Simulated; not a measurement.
Seebeck coefficient (μV/K, mean over directions) of p-type SnO$_{2}$ (P4_2/mnm) against carrier density, PBEsol, rigid bands. Computed gap 0.92 eV; densities at which minority carriers matter at this gap, or further valleys turn the trend, are left out. Conductivity mass 1.55 mₑ (harmonic mean over directions), N_v = 4.7e19 cm⁻³ at 300 K.

```tsv
hole density	300 K	500 K
1e17 cm⁻³	741	813
1e18 cm⁻³	543	615
3e18 cm⁻³	449	520
1e19 cm⁻³	346	417
3e19 cm⁻³	255	324
1e20 cm⁻³	…	…
3e20 cm⁻³	97	148
1e21 cm⁻³	…	85
```

Q: Some entries are withheld; supply them.

A: 
- 1e20 cm⁻³, 300 K: 164
- 1e20 cm⁻³, 500 K: 227
- 1e21 cm⁻³, 300 K: 51

Rigid bands with a gap fixed in temperature, one relaxation time for all states, no polarons or phonon drag, and whether or not such doping can be reached. Spin-orbit coupling is left out; where it splits the top of the valence band, N_v and the p-type Seebeck coefficient come out somewhat high without it.
